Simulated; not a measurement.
An input (Kohn–Sham DFT with the r2SCAN functional, run with PAW and 500 eV plane waves, no SOC):

Input:
```yaml
crystal:
  lattice:
    - [0, 3.2671082292, 3.2671082292]
    - [3.2671082292, 0, 3.2671082292]
    - [3.2671082292, 3.2671082292, 0]
  atoms:
    - { symbol: Te, position: [0, 0, 0] }
    - { symbol: Pb, position: [0.5, 0.5, 0.5] }
basis: { ecutwfc: 500, ecutrho_ratio: 4, xc_grid: 4, fft_grid_basis: typed }
kpoints: { mp_grid: { grid: [9, 9, 9] } }
hamiltonian:
  xc: r2scan
  dispersion: none
  pseudopotentials: { kind: paw }
scf: { occupations: { method: fermi_dirac, width: 0.05 } }
relax: { f_tol: 0.01, max_steps: 60, cell: { stress_tol: 0.02, p_target: 0.3 } }
output: { forces: true, stress: true }
checkpoint: { write: state.ck, write_every: 1000 }
```

**Question.** Which symmetry and how many k-points will the program report, and about how many plane waves at Γ?

**Answer.** Space group Fm-3m (ITA 225) with 48 operations, k-points 35 of 729, and 1807 plane waves at Γ.

Load acts through the strain it causes; cell and atoms are relaxed under it. Whether these cells are dynamically stable was not tested. The cell was made from PbTe in the rock salt structure (space group Fm-3m, No. 225) by this change: pressure 0.3 GPa.
